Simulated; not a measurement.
```
CELL_PARAMETERS angstrom
      3.44545     0.00000     0.00000
     -1.72272     2.98384     0.00000
      0.00000     0.00000    59.22593
ATOMIC_POSITIONS crystal
  Be 0.00000 0.00000 0.00008
  S  0.00000 0.00000 0.03588
  Be 0.66667 0.33333 0.04781
  S  0.66667 0.33333 0.08344
  Be 0.33333 0.66667 0.09533
  S  0.33333 0.66667 0.13098
  Be 0.00000 0.00000 0.14288
  S  0.00000 0.00000 0.17853
  Be 0.66667 0.33333 0.19042
  S  0.66667 0.33333 0.22607
  Be 0.33333 0.66667 0.23796
  S  0.33333 0.66667 0.27361
  Be 0.00000 0.00000 0.28559
  S  0.00000 0.00000 0.32140
  Be 0.33333 0.66667 0.33342
  S  0.33333 0.66667 0.36921
  Be 0.00000 0.00000 0.38114
  S  0.00000 0.00000 0.41677
  Be 0.66667 0.33333 0.42867
  S  0.66667 0.33333 0.46432
  Be 0.33333 0.66667 0.47621
  S  0.33333 0.66667 0.51186
  Be 0.00000 0.00000 0.52376
  S  0.00000 0.00000 0.55941
  Be 0.66667 0.33333 0.57130
  S  0.66667 0.33333 0.60695
  Be 0.33333 0.66667 0.61892
  S  0.33333 0.66667 0.65474
  Be 0.66667 0.33333 0.66675
  S  0.66667 0.33333 0.70255
  Be 0.33333 0.66667 0.71447
  S  0.33333 0.66667 0.75010
  Be 0.00000 0.00000 0.76200
  S  0.00000 0.00000 0.79765
  Be 0.66667 0.33333 0.80955
  S  0.66667 0.33333 0.84519
  Be 0.33333 0.66667 0.85709
  S  0.33333 0.66667 0.89274
  Be 0.00000 0.00000 0.90463
  S  0.00000 0.00000 0.94028
  Be 0.66667 0.33333 0.95226
  S  0.66667 0.33333 0.98807
```

Method: PBE (plane waves to 420 eV, PAW). Spin–orbit coupling is left out; PBE gaps are too small against experiment. Its k-point mesh 9×9×1, Fermi–Dirac width 0.01 eV.

Q: Which polytype is this, and how does it compare with the cubic form?

A: BeS 21R (hccccch), stacking ACBACBABACBACBCBACBAC, hexagonality 29 %, space group R3m (a stacking that need not occur in nature); +1.7 meV/atom against 3C, layer spacing over a = 0.8186 (ideal 0.8165).
